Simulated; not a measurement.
What a series shows: MgO wires along [100]

Levels: PBE (plane waves to 420 eV, PAW). Each body is periodic along its axis alone, with about 11 Å of vacuum beside it. Idealised models, cut from the bulk lattice. Atoms and the length along the axis are relaxed: the period is 3.88, 3.99 and 4.09 Å from the thinnest wire to the thickest. Each keeps the symmetry and number of atoms a period of its start, and lower forms weren't sought. The width is the diagonal of the square section, between the nuclei at its corners.

| atoms a period | width (Å) | PBE gap (eV) |
|---|---|---|
| 8 | 3.1 | 3.22 |
| 18 | 6.0 | 3.40 |
| 50 | 11.9 | 3.53 |

From 3.1 to 11.9 Å the gap goes from 3.22 to 3.53 eV, rising at each step, the opposite of what confinement alone would give. The period changes too, and the wires have bare faces and edges, so width isn't the only thing that differs. Between the end members it changes by -1.3 eV Å per unit of 1/width, and a straight line in 1/width through them meets infinite width at 3.6 eV, a crude estimate for wide bare wires, not the gap of bulk MgO.
